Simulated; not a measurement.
The reference is NaF in the rock salt structure (space group Fm-3m, No. 225).

```
NaF
1.0
    0.00000     2.35078     2.35078
    2.35078     0.00000     2.35078
    2.35078     2.35078     0.00000
F Na
1 1
Cartesian
  0.00000   0.00000   0.00000
  2.35078   2.35078   2.35078
```

Cartesian axes are those of the cell as printed.

Method: PBE, PAW, cutoff 420 eV, without spin-orbit coupling.

For the base:

The band gap is 6.09 eV and the electron mass comes out as 0.56 mₑ (at Γ).

It is then changed as follows: biaxial strain +0.70 %, plane normal [001], relaxed out of plane (Cartesian); in-plane vectors clamped, the third vector and the atoms free.

Problem. How does this affect the band gap?

Solution. The band gap decreases by 0.054 eV, from 6.09 eV to 6.03 eV.

Problem. What happens to the electron mass?

Solution. The electron mass goes from 0.56 mₑ (at Γ) to 0.57 mₑ (at Γ).

Masses are band curvatures over ±0.01 Å⁻¹ around the edge. No phonon test of stability was made.
